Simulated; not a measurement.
Consider Cu vacancy in Cu3Pt (Pm-3m), neutral cell. The step: one Pt neighbour of the other sublattice jumps into the vacancy and becomes an antisite; the atom moves 2.51 Å along (0.00, 0.48, 0.48) of the unit cell; from a vacant Cu site with 12 nearest neighbours to a vacant Pt site with 12 nearest neighbours, Pt on the Cu site 2.64 Å away; the moving atom starts with neighbours 4 Cu at 2.61, 2 Cu at 2.64, 4 Cu at 2.65, Cu at 2.66 Å and ends with 4 Cu at 2.59, 4 Cu at 2.69; 2 Pt at 2.70, Pt at 2.78 Å. DFT values are from the program (plane-wave PAW, 420 eV unless said) in a cell of 32 host sites, spin-restricted, static, with no finite-size correction. Forms of the defect that were not tried may lie lower. For the PBE band: the saddle point's order was not checked, and it lies on a symmetry element of the cell, where a band can be held.

| Level | Forward barrier (eV) | Cost of the band or of the saddle's single point |
|---|---|---|
| CHGNet universal potential (has no charge state), its own band | 0.73 | - |
| PBE, a 2×2×2 k-point mesh shifted by half a step, band relaxed | 1.41 | very roughly 20 core-minutes |
| PBE, a 4×4×4 k-point mesh shifted by half a step, same geometries | 1.24 | about 9 core-minutes (a rough figure) |
| r2SCAN at 500 eV, a 2×2×2 k-point mesh shifted by half a step, same geometries | 1.45 | very roughly 3 core-minutes |

The program is a quantum-chemistry and plane-wave code.
